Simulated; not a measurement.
zinc blende BP, (110) cell, on its own PBE lattice.

```yaml
crystal:
  lattice:
    - [3.21619, 0.00000, 0.00000]
    - [0.00000, 4.54849, 0.00000]
    - [0.00000, 0.00000, 3.21619]
  atoms:
    - { symbol: B, position: [0.00000, 0.00000, 0.00000] }
    - { symbol: P, position: [0.50000, 0.25000, 0.00000] }
    - { symbol: B, position: [0.50000, 0.50000, 0.50000] }
    - { symbol: P, position: [0.00000, 0.75000, 0.50000] }
```

Methods: PBE (plane waves to 420 eV, PAW); r2SCAN (plane waves to 500 eV, PAW); PBE with spin-orbit coupling (plane waves to 420 eV, PAW); HSE06 (plane waves to 420 eV, PAW); HSE06 with spin-orbit coupling (plane waves to 420 eV, PAW). Geometries and values that name no level are of the first. Values not marked SOC have no spin–orbit coupling; PBE gaps are too small against experiment. Its k-point mesh 10×7×10, Fermi–Dirac width 0.01 eV. HSE06 ran on meshes of its own (6×5×6, 5×4×5); its edges and gaps are taken over the mesh and over extra points off it, mostly where PBE has its edges.

All levels ran on one geometry.

```
level         mesh  gap (eV)  valence edge over the mean potential (eV)  conduction edge (eV)
---------  -------  --------  -----------------------------------------  --------------------
PBE        10×7×10      1.25                                       7.30                  8.55
r2SCAN     10×7×10      1.42                                       7.27                  8.69
HSE06        6×5×6       [?]                                        [?]                   [?]
PBE+SOC    10×7×10      1.24                                       7.32                  8.55
HSE06+SOC    5×4×5       [?]                                        [?]                   [?]
```

### Question
What belongs in the gaps?

### Answer

- HSE06, gap (eV): 1.97
- HSE06, valence edge over the mean potential (eV): 6.88
- HSE06, conduction edge (eV): 8.86
- HSE06+SOC, gap (eV): 1.96
- HSE06+SOC, valence edge over the mean potential (eV): 6.90
- HSE06+SOC, conduction edge (eV): 8.86

### Question
How far does the split-off band lie under the valence top at Γ?

### Answer
0.04 eV (PBE+SOC), 0.05 eV (HSE06+SOC).
